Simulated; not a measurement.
# BeS, alloy series

Consider BeS in the zinc blende structure (space group F-43m, No. 216).

```
CELL_PARAMETERS angstrom
      0.00000     2.43428     2.43428
      2.43428     0.00000     2.43428
      2.43428     2.43428     0.00000
ATOMIC_POSITIONS crystal
  S  0.75000 0.75000 0.75000
  Be 0.00000 0.00000 0.00000
```

The other end (x = 1) is BePd in the zinc blende structure (space group F-43m, No. 216; a hypothetical phase, not in the database extracts checked): 15.23 Å³/atom, gap zero; this end may not be an ambient phase.

Pd replaces a fraction x of S; each row is one arrangement (x, atoms in the cell, starting space group or random), fully relaxed.

All numbers come from plane-wave PAW DFT at the r2SCAN level (unnamed code 500 eV), spin-orbit coupling left out.

Candidates:
(a) x(Pd) = 0.75, 8 atoms, I-42m
(b) x(Pd) = 0.75, 8 atoms, Pmm2
(c) x(Pd) = 0.667, 6 atoms, Imm2
(d) x(Pd) = 0.667, 6 atoms, P3m1

Notes on the quantities. The deviation of the volume is taken from the linear (Vegard-type) interpolation between the two ends, negative where the cell is smaller.

Problem. Order them by deviation of the volume from the linear interpolation, most negative first.

Solution. (c) x(Pd) = 0.667, 6 atoms, Imm2 (-15.0 %), (b) x(Pd) = 0.75, 8 atoms, Pmm2 (-5.2 %), (d) x(Pd) = 0.667, 6 atoms, P3m1 (-3.9 %), (a) x(Pd) = 0.75, 8 atoms, I-42m (+1.7 %)

Each cell is one ordered arrangement of few atoms, which overstates ordering effects compared with a random alloy. Stability against distortions was not tested. The final runs are not spin-polarised. In (b) and (d) the cell changed shape so far that it is another structure. In (c) the atoms rearranged too: two separate Pd layers merged into one, so its large contraction belongs to a collapsed structure and not to a zinc blende alloy.
